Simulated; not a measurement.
Bader charge (e) of the atoms of the slab's upper half, from the top down, for a constructed model of the (100) surface of fcc Pt, a layer of Ni in place of the second plane (bottom of the slab: a bare face, its two planes held).

The numbers are results of PBE (plane waves to 420 eV, PAW), not measurements.

Slab: 6 atoms, 9.8 Å thick at the start (thin: gaps and levels are the slab's own); k 13x13x1, smearing 0.1 eV, dipole-corrected; 2 atoms held, the rest relaxed; symmetry of the start imposed; spin-polarised, ending with about 1.4 μB a cell; orders that need a larger cell were not tried, no spin-orbit, no U. It is one candidate, not shown to be the stable structure of the face.

```tsv
atom	depth (Å)	Bader charge (e)
Pt6	0.00	-0.25
Ni5	1.66	0.44
Pt4	3.40	-0.19
```
